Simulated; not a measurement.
Starting structure for H2O on the (0001) surface of quartz-type GeO2 (a metastable polymorph) (every outer O closed by H; a constructed slab, bottom: O), one in a cell of 22 Å², started at the site 'top O'.

Host crystal: quartz-type GeO2, with a band gap (PBE, scalar-relativistic without spin-orbit coupling).

```yaml
crystal:
  lattice:
    - [5.09018, 0.00000, 0.00000]
    - [-2.54509, 4.40823, 0.00000]
    - [0.00000, 0.00000, 29.50000]
  atoms:
    - { symbol: O, position: [0.60225, 0.76653, 0.36411] }
    - { symbol: O, position: [0.28752, 0.09271, 0.37404] }
    - { symbol: Ge, position: [0.41913, 0.44698, 0.40092] }
    - { symbol: O, position: [0.06489, 0.41228, 0.41565] }
    - { symbol: O, position: [0.62905, 0.52883, 0.45214] }
    - { symbol: Ge, position: [0.94908, 0.49977, 0.46728] }
    - { symbol: O, position: [0.22978, 0.85543, 0.48865] }
    - { symbol: O, position: [0.86023, 0.22508, 0.51028] }
    - { symbol: Ge, position: [0.50456, 0.94449, 0.53165] }
    - { symbol: O, position: [0.53369, 0.62453, 0.54680] }
    - { symbol: O, position: [0.41803, 0.06085, 0.58331] }
    - { symbol: Ge, position: [0.45348, 0.41540, 0.59806] }
    - { symbol: O, position: [0.10040, 0.28464, 0.62526] }
    - { symbol: O, position: [0.77431, 0.59853, 0.63465] }
    - { symbol: H, position: [0.82468, 0.86382, 0.36625] }
    - { symbol: H, position: [0.43445, 0.02195, 0.36918] }
    - { symbol: H, position: [0.02908, 0.43143, 0.62983] }
    - { symbol: H, position: [0.87108, 0.82097, 0.63271] }
    - { symbol: O, position: [0.77431, 0.59852, 0.69024] }
    - { symbol: H, position: [0.97952, 0.77320, 0.69533] }
    - { symbol: H, position: [0.80485, 0.42385, 0.69533] }
```

All values below come from PBE with D3(BJ) dispersion (plane waves to 420 eV, PAW).

Model: 21-atom slab, 8.0 Å thick at the start with caps and adatoms under the adsorbate (thin: gaps and levels are the slab's own), 5x5x1 mesh, Fermi-Dirac 0.01 eV, dipole correction, 9 atoms held, the rest relaxed; no symmetry held; no spin, no spin-orbit, no U. Held atoms (counted from 1): 1, 2, 3, 4, 5, 6, 7, 15, 16.

Which atoms move most when this structure relaxes, how far, and what energy is gained?

the energy falls by 5.08 eV. At the end no host atom lies within bonding distance. In D3-corrected PBE it is, or lies within 0.03 eV of, the lowest of the starts that converged. Moves over a fifth of the largest (Å, atoms counted from 1):

```
atom     Δx     Δy     Δz
----  -----  -----  -----
H20   -5.04  -0.92  -0.52
H21   -3.71   1.07   0.17
O19   -3.63  -0.48   0.09
```

Path of the relaxation:

| step | E − E_final (eV) | largest force component (eV/Å) |
|---|---|---|
| 1 | 5.079 | 13.780 |
| 9 | 0.392 | 0.642 |
| 18 | 0.290 | 0.046 |
| 26 | 0.254 | 0.320 |
| 35 | 0.207 | 0.164 |
| 43 | 0.117 | 0.329 |
| 52 | 0.038 | 0.130 |
| 61 | 0.000 | 0.011 |
